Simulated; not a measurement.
The parent structure is BN in the h-BN type structure (space group P6_3/mmc, No. 194; a = 2.501 Å, c = 6.526 Å; layered, stacked along the Cartesian z axis).

Computed with DFT with r2SCAN+rVV10, PAW potentials and a 500 eV plane-wave cutoff, scalar-relativistic without spin-orbit coupling.

Before the change:

| Property | Result |
|---|---|
| Gap character | indirect, k = (0.267, 1/3, 0) in the run's primitive reciprocal basis → M |
| Band gap | 4.74 eV |
| Width of the top valence band | 3.33 eV |

Modification: cell and atoms relaxed at a pressure of 5 GPa.

**Question.** What happens to the gap character?

**Answer.** The gap stays indirect. The valence-band maximum stays near K, its small shift being within the k-point sampling, and the conduction-band minimum is found on the line L–M, close to M, instead of at M itself.

**Question.** What happens to the band gap?

**Answer.** The band gap drops by 0.09 eV, from 4.74 eV to 4.65 eV.

**Question.** What does the calculation give for the width of the top valence band after the change?

**Answer.** The width of the top valence band goes up by 0.21 eV, from 3.33 eV to 3.54 eV.

Load acts through the strain it causes; cell and atoms are relaxed under it. Whether these cells are dynamically stable was not tested. No other phases were tried under pressure.
